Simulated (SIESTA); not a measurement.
Input and output of a self-consistent single point for Ti₂O (P3m1, 3 atoms in the cell) (SIESTA).

Level of theory: LDA PW92, numerical atomic orbitals TZDP, PseudoDojo LDA standard norm-conserving potentials (rewritten from UPF to PSML) run with SIESTA.

```yaml
crystal:
  lattice:
    - [2.94522, 0.00000, 0.00000]
    - [-1.47261, 2.55063, 0.00000]
    - [0.00000, 0.00000, 4.80787]
  atoms:
    - { symbol: Ti, position: [0.33333, 0.66667, 0.74045] }
    - { symbol: Ti, position: [0.66667, 0.33333, 0.26995] }
    - { symbol: O, position: [0.00000, 0.00000, 0.00000] }
```

Reference input (self-consistent single point, DFT, LDA PW92, numerical atomic orbitals TZP, PseudoDojo LDA standard norm-conserving potentials (rewritten from UPF to PSML)): XC.functional = LDA; XC.authors = PW92; potentials = PseudoDojo LDA standard; PAO.BasisSize = TZP; PAO.EnergyShift = 0.005 Ry; MeshCutoff = 350 Ry; kgrid.MonkhorstPack = 5 5 3; OccupationFunction = FD; ElectronicTemperature = 100 meV; MaxSCFIterations = 150; SCF.Mixer.Method = Pulay; SCF.Mixer.Weight = 0.25. This run's input differs from it in these lines:

```diff
@@ -25,3 +25,3 @@
 XC.authors                   PW92
-PAO.BasisSize                TZP
+PAO.BasisSize                TZDP
 PAO.EnergyShift              0.005 Ry
```

Log, with long lists cut:

```
reinit: Reading from file input.fdf

reinit: System Name: Ti2O
reinit: System Label: siesta

POLgen: Polarization orbital for state 2p
Split-norm parameter is too small, (degenerate 2nd zeta):   0.150000
stopping program

Stopping Program from Node:    0
Stopping Program from Node:    0
```

The program stopped while building the basis, before any SCF iteration. TZDP asks for two polarization zetas, and for oxygen's d polarization orbital the second one came out degenerate at the split norm of 0.15. The reference run with TZP, which needs only one, converged.

The starting cell comes from a database of computed structures (which also holds hypothetical and non-ambient phases and stackings), without a prior relaxation at this level. Its lattice was rescaled by up to half a per cent. One atom was moved a little off its site on purpose.
